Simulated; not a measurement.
Ba: stress against strain

Ba (bcc, Im-3m, 58.175 Å³/atom at rest) under an equal strain ε in the (001) plane with the normal axis free, as in a coherent film. PBEsol in a plane-wave DFT program (PAW, default set), 420 eV, 19×19×19 Γ-centred mesh, Fermi-Dirac smearing 0.10 eV; ions are relaxed within the symmetry of each cell. Stress is positive for a compressed cell.

Here s stands for strain and y for stress xx.

```csv
strain (%),stress xx (GPa)
-3.00,?
-1.50,0.17
-1.00,0.11
-0.50,0.06
0.00,0.01
0.50,-0.05
1.00,-0.11
1.50,-0.17
```

Task: Using a straight line, estimate the missing y at s = -3.00 from the other rows, showing the fit.

Result: Means: s 0, y 0.003. About the means, the sum of products is -0.78500 and the sum of squares of s is 7.0000; the slope is their ratio. Least squares gives y = 0.003 - 0.1121·s. Residuals (row less fit): -0.001, -0.005, 0.001, 0.007, 0.003, -0.001, -0.005; standard error 0.005 (degrees of freedom: 5). The slope gives the biaxial elastic modulus of this plane = 11.2 ± 0.2 GPa. At the withheld row, y = 0.003 - 0.1121 × (-3.0) = 0.339 GPa. The calculation gives 0.29 GPa, 0.049 GPa below the prediction (10.7 % of the range of y in the table). The row lies outside the fitted rows, so this is an extrapolation. The residuals are no larger than the 0.01 GPa step to which the rows are rounded, so they can't show by themselves whether the law curves.

One order more, fitted to all 13 runs of the series, follows each within 0.01, so the miss is the next term of a smooth law. In a metal these values are sensitive to mesh and smearing; energies are taken to zero smearing, stresses follow the free energy. Rows are the converged runs of the series near zero and its far end; series whose fitted rows scatter by over a few per cent of the range, as at a crossing or softening among them, aren't shown in this form. Most that stay on the fit to the last digits aren't either.
